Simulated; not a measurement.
Start from LaN (space group P4/nmm, No. 129; a = 3.708 Å, c = 5.262 Å; a model cell, its experimental status unchecked; relaxed with 0.1 eV smearing). Axes: x, y, z lie along a, b, c of the conventional cell.

The values are results of PBEsol, no SOC, not measurements.

The change: uniaxial stress, 5 GPa compression along z, with the cell and atoms free to relax against it.

Task: Predict the new strain response.

Result: The strain response (xx, yy, zz) is (+0.90, +0.90, −2.88) %. It isn't purely elastic: under the load the atoms also move to more symmetric positions, and the space group becomes I4/mmm.

Task: How does this affect the energy relative to the base?

Result: The energy goes up by 7.4 meV/atom.

Beyond what the load breaks, stability against distortions was not tested. The base started in Pnma and relaxed to P4/nmm at this level. The final runs are not spin-polarised.
